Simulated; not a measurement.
**Several settings converged on the (100) slab of P2Ru (cut from a parent of space group no. 58; 12 atoms in the cell)**

```xyz
12
Lattice="5.9297 0.0000 0.0000 0.0000 2.9120 0.0000 0.0000 0.0000 23.3708" Properties=species:S:1:pos:R:3 pbc="T T T"
P      5.1815     1.4560     7.0000
P      0.7483     1.4560     8.6672
P      3.7131     0.0000     9.5678
P      2.2166     0.0000    11.2351
Ru     2.9649     1.4560     7.8336
Ru     0.0000     0.0000    10.4015
P      5.1815     1.4560    12.1357
P      0.7483     1.4560    13.8029
P      3.7131     0.0000    14.7035
P      2.2166     0.0000    16.3708
Ru     2.9649     1.4560    12.9693
Ru     0.0000     0.0000    15.5371
```

Base method: LDA (PW92), default PAW files made with PBE (plane waves).

Base settings: basis.ecutwfc = 420 eV; kpoints.mp_grid.grid = 3 7 1; hamiltonian.xc = lda; hamiltonian.pseudopotentials = {kind: paw} (the program's default PAW files); scf.occupations.method = fermi_dirac; scf.occupations.width = 0.05 eV.

The count of work is k-points × plane waves × bands × iterations; it is no time. 

**The vacuum**

The mesh stays at the base's, so the ladder's end is converged at best in this setting alone.

Only quantities that move along the ladder and can be compared are tabulated.

| vacuum between outermost atoms (Å) | free energy less the last step's (meV/atom) | largest difference of a force vector from the last step's (eV/Å) | count of work / last |
|---|---|---|---|
| 3.0 | -38.62 | 0.528 | 0.31 |
| 4.0 | -6.67 | 0.102 | 0.34 |
| 5.0 | -1.21 | 0.021 | 0.37 |
| 6.0 | -0.24 | 0.005 | 0.39 |
| 7.0 | -0.06 | 0.001 | 0.42 |
| 8.0 | -0.01 | 0.000 | 0.44 |
| 10.0 | 0.00 | 0.000 | 0.49 |
| 12.0 | 0.00 | 0.000 | 0.54 |
| 14.0 | 0.00 | 0.000 | 0.59 |
| 17.0 | 0.00 | 0.000 | 0.67 |
| 20.0 | 0.00 | 0.000 | 0.75 |
| 25.0 | -0.01 | 0.000 | 0.87 |
| 30.0 | 0.00 | 0.000 | 1.0 |

Smallest vacuum between outermost atoms (Å) that holds the forces within 0.01 eV/Å of the last step, with all finer ones: 6.0, at 0.39 of the last step's count of work; the step before is off by 0.021 eV/Å.

Smallest vacuum between outermost atoms (Å) that holds the free energy within 1 meV/atom of the last step, with all finer ones: 6.0, at 0.39 of the last step's count of work; the step before is off by 1.2 meV/atom.

**The plane-wave cutoff**

The mesh stays at the base's, so the ladder's end is converged at best in this setting alone.

Only quantities that move along the ladder and can be compared are tabulated.

```csv
basis.ecutwfc,free energy less the last step's (meV/atom),largest difference of a force vector from the last step's (eV/Å),count of work / last
210 eV,2528.11,0.292,0.15
250 eV,657.52,0.091,0.16
295 eV,123.36,0.042,0.21
355 eV,9.34,0.004,0.28
420 eV,1.16,0.002,0.35
505 eV,0.49,0.000,0.47
630 eV,0.10,0.000,0.65
840 eV,0.00,0.000,1.0
```

Coarsest basis.ecutwfc that holds the free energy within 5 meV/atom of the last step, with all finer ones: 420 eV, at 0.35 of the last step's count of work; the step before is off by 9.3 meV/atom.

Coarsest basis.ecutwfc that holds the forces within 0.02 eV/Å of the last step, with all finer ones: 355 eV, at 0.28 of the last step's count of work; the step before is off by 0.042 eV/Å.

On the base run: the starting cell comes from a database of computed structures (which also holds hypothetical and non-ambient phases and stackings), without a prior relaxation at this level. The slab is cut from that crystal, and its faces are unrelaxed. Its lattice was rescaled by up to half a per cent. Spin polarisation is off. In the base run, forces exceed 1 eV/Å. Without a gap this mesh is coarse (it stands for a supercell whose shortest in-plane vector is 18 Å).

Keys are those of the program.
